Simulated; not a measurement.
```yaml
crystal:
  lattice:
    - [6.69404, -0.00720, -0.00103]
    - [-3.35325, 5.80800, 0.00000]
    - [-0.00166, -0.00096, 10.84495]
  atoms:
    - { symbol: Zn, position: [0.16411, 0.33206, 0.99925] }
    - { symbol: Zn, position: [0.17231, 0.33616, 0.50657] }
    - { symbol: Zn, position: [0.16411, 0.83206, 0.99925] }
    - { symbol: Zn, position: [0.17231, 0.83616, 0.50657] }
    - { symbol: Zn, position: [0.66985, 0.33493, 0.97085] }
    - { symbol: Zn, position: [0.66022, 0.33011, 0.50263] }
    - { symbol: Zn, position: [0.66985, 0.83493, 0.97085] }
    - { symbol: Zn, position: [0.66022, 0.83011, 0.50263] }
    - { symbol: Zn, position: [0.30703, 0.15351, 0.25693] }
    - { symbol: Zn, position: [0.32843, 0.16422, 0.74957] }
    - { symbol: Zn, position: [0.30703, 0.65351, 0.25693] }
    - { symbol: Zn, position: [0.32843, 0.66422, 0.74957] }
    - { symbol: Zn, position: [0.86380, 0.18190, 0.27182] }
    - { symbol: Zn, position: [0.83524, 0.16762, 0.73914] }
    - { symbol: Zn, position: [0.86380, 0.68190, 0.27182] }
    - { symbol: Zn, position: [0.83524, 0.66762, 0.73914] }
    - { symbol: O, position: [0.16767, 0.33384, 0.18964] }
    - { symbol: O, position: [0.17022, 0.33511, 0.68971] }
    - { symbol: O, position: [0.16767, 0.83384, 0.18964] }
    - { symbol: O, position: [0.17022, 0.83511, 0.68971] }
    - { symbol: S, position: [0.66919, 0.33460, 0.18273] }
    - { symbol: O, position: [0.66157, 0.33078, 0.68874] }
    - { symbol: S, position: [0.66919, 0.83460, 0.18273] }
    - { symbol: O, position: [0.66157, 0.83078, 0.68874] }
    - { symbol: O, position: [0.32705, 0.16353, 0.44393] }
    - { symbol: O, position: [0.32632, 0.16316, 0.93482] }
    - { symbol: O, position: [0.32705, 0.66353, 0.44393] }
    - { symbol: O, position: [0.32632, 0.66316, 0.93482] }
    - { symbol: O, position: [0.83654, 0.16827, 0.45411] }
    - { symbol: O, position: [0.84044, 0.17022, 0.92357] }
    - { symbol: O, position: [0.83654, 0.66827, 0.45411] }
    - { symbol: O, position: [0.84044, 0.67022, 0.92357] }
```

The mixing enthalpy is taken against the end members in the wurtzite type (which need not be the stable form of ZnS), relaxed in the same cell and mesh.

Calculation: PBE (plane waves to 420 eV, PAW). Spin–orbit coupling is left out; PBE gaps are too small against experiment. Its k-point mesh 4×4×2, Fermi–Dirac width 0.01 eV.

Task: Give the composition and order of this alloy cell, and its volume, bond lengths, mixing enthalpy and gap.

Result: A 32-atom cell of Zn(O,S) started in the wurtzite structure, site fractions O 0.875, S 0.125, short-range order +0.05 in the first shell of the mixed sites (0 is random, a negative value favours unlike neighbours), space group Pm at the end.
| Quantity | Value |
|---|---|
| volume per atom | 13.17 Å³ |
| O–Zn bonds | 2.020 Å on average, from 1.973 to 2.065 (56) |
| S–Zn bonds | 2.256 Å on average, from 2.239 to 2.298 (8) |
| mixing enthalpy per site of the mixed sublattice | 101 meV |
| departure of the mean lattice parameter from Vegard's line | under 0.15 %, inside the noise of the relaxations |
| PBE gap over the mesh and listed points off it | closed or nearly so |
